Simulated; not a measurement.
A (111) superlattice of 4 double layers of GaP and 5 of InP (both in the zinc blende type), in-plane lattice that of GaP; the cell holds Ga4P9In5. The layers are 12.7 Å (GaP) and 18.0 Å (InP) thick, and the averaged potential energy of an electron has a slope of +1.1 MV/cm × e in GaP.

Computed with PBE (plane waves to 420 eV, PAW). Spin–orbit coupling is left out. Its k-point mesh 9×9×1, Fermi–Dirac width 0.01 eV.

Task: What slope does periodicity ask of InP, and what drop builds up across GaP?

Result: The potential must return over a period, so the slope in InP is −(+1.1) × 12.7 / 18.0 = -0.8 MV/cm × e if the steps at the two interfaces cancel; the supercell shows -0.8. The drop across GaP is 0.14 eV.
